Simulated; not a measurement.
# By hand: formation energy of the neutral Ag_i in C (graphite, P6₃/mmc)

Consider the formation energy of the neutral Ag_i in C (graphite, P6₃/mmc). Reaction: 64 C (graphite) + Ag (fcc) → cell A.

A: a supercell of 64 sites of C (graphite, P6₃/mmc) with Ag off the lattice sites (8 C at 2.08–2.43 Å); an odd number of electrons; spin state with PBE: no moments.

Setting: static, neutral cells (PAW) whose structures rest at the PBE+D3(BJ) level. The program runs with its default PAW set. Other levels take these structures. The lattices are those relaxed with PBE+D3(BJ), so at other levels the solids can be strained, which adds to the spread. Larger cells are relaxed from a start prepared with the learned potential CHGNet, on a coarser mesh till forces fall under 0.03 eV/Å, which some starts already meet. Mesh and cell size may move defect energies by 0.1 eV or more. Here the cell is only two graphite layers thick (6.74 Å) and its lattice is held at the host's, so the layers can't part freely around the Ag between them; the formation energy holds this strain and may lie well above that of a lone Ag in a thick crystal. Cell A has symmetry C2/m within 0.02 Å and got no random move, so less symmetric positions, which may lie lower, weren't tried.

Total energies of the cells in eV, at zero smearing width. They compare only within one column; the weights balance every element.

```tsv
cell	atoms	weight	r2SCAN+D4	RPBE
A: C:Ag_i	65	+1	-23711.57657	-23735.98763
C (graphite)	64	−1	-16111.34593	-16141.93020
Ag (fcc)	1	−1	-7604.14105	-7598.49388
```

r2SCAN+D4: (-23711.57657) − (-16111.34593) − (-7604.14105) = 3.910 eV.

RPBE: (-23735.98763) − (-16141.93020) − (-7598.49388) = 4.436 eV.

What follows from the r2SCAN+D4 value: With the reservoirs of the reaction as written, and without entropy terms or charged states, the share of sites that hold the defect in equilibrium is exp(−3.91 eV/k_BT) = 2.0×10^-20 at 1000 K.
